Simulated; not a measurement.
PBE-D3(BJ) against r2SCAN+rVV10: PbI2, biaxial strain −0.64 %, plane normal [001], relaxed out of plane

Consider PbI2 in the CdI2 type structure (space group P-3m1, No. 164; a = 4.559 Å, c = 6.973 Å). Axes: x lies along a and z along c of the hexagonal cell.

(Cell as relaxed with PBE-D3(BJ).)

Levels (PAW, earlier PAW set): PBE-D3(BJ) (420 eV, scalar-relativistic without spin-orbit coupling); r2SCAN+rVV10 (500 eV, scalar-relativistic without spin-orbit coupling).

Each level relaxes its own structure.

```csv
base,PBE-D3(BJ),r2SCAN+rVV10
volume per atom,41.84 Å³,42.36 Å³
lattice parameter a,4.559 Å,4.560 Å
band gap,2.19 eV,2.59 eV
```

Perturbation: compressive biaxial strain of 0.64 % in the plane normal to [001], as in epitaxy on a mismatched substrate; the out-of-plane cell vector and the atoms relax.

| quantity | PBE-D3(BJ) | r2SCAN+rVV10 |
|---|---|---|
| band gap | 2.20 eV | ___ |
| hole mass (principal values) | 0.54, 0.75, 0.75 mₑ (at A) | ___ |
| gap character | direct at A | ___ |
| electron mass (principal values) | 0.23, 0.23, 0.97 mₑ (at A) | ___ |

**Question.** Given the PBE-D3(BJ) results, estimate those of r2SCAN+rVV10.

**Answer.** 
- band gap, r2SCAN+rVV10: 2.60 eV
- hole mass (principal values), r2SCAN+rVV10: 0.56, 1.1, 1.1 mₑ (at A)
- gap character, r2SCAN+rVV10: direct at A
- electron mass (principal values), r2SCAN+rVV10: 0.24, 0.24, 1.2 mₑ (at A)

PBE-D3(BJ)'s band gap lies 0.40 eV below r2SCAN+rVV10's; the two agree on the gap character. Neither level is exact; r2SCAN+rVV10 is the comparison here, not a measurement.

With I and Pb present, leaving out spin-orbit coupling can change the band edges. Masses are band curvatures over ±0.01 Å⁻¹ around the edge. No phonon test of stability was made.
